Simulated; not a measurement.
## KCl: response to strain

Start from KCl in the rock salt structure (space group Fm-3m, No. 225; a = 6.381 Å). Axes: x, y, z lie along the cube axes.

Strains are applied to the cell and any free atomic positions relax; under biaxial strain the out-of-plane vector relaxes too.

All numbers come from plane-wave PAW DFT at the PBE level (unnamed code 420 eV), spin-orbit coupling left out.

Notes on the quantities. energy relative to the base: free energy F; pressure: mean of the normal stresses, compression positive.

```csv
variant,energy relative to the base,pressure,out-of-plane strain
base,0 meV/atom,0.0 kbar,–
"biaxial strain −3.00 %, plane normal [001], relaxed out of plane",+8.4 meV/atom,10.1 kbar,+1.11 %
"biaxial strain −2.50 %, plane normal [001], relaxed out of plane",+5.7 meV/atom,8.1 kbar,+0.92 %
"biaxial strain −2.00 %, plane normal [001], relaxed out of plane",+3.6 meV/atom,6.2 kbar,+0.73 %
"biaxial strain −1.00 %, plane normal [001], relaxed out of plane",+0.9 meV/atom,2.9 kbar,+0.36 %
"biaxial strain −0.50 %, plane normal [001], relaxed out of plane",+0.2 meV/atom,1.4 kbar,+0.18 %
"biaxial strain +1.00 %, plane normal [001], relaxed out of plane",+0.8 meV/atom,-2.5 kbar,-0.34 %
"biaxial strain +1.50 %, plane normal [001], relaxed out of plane",+1.7 meV/atom,-3.6 kbar,-0.51 %
"biaxial strain +2.00 %, plane normal [001], relaxed out of plane",+3.0 meV/atom,-4.6 kbar,-0.68 %
"biaxial strain +2.50 %, plane normal [001], relaxed out of plane",+4.5 meV/atom,-5.5 kbar,-0.84 %
```

Stability against distortions was not tested.
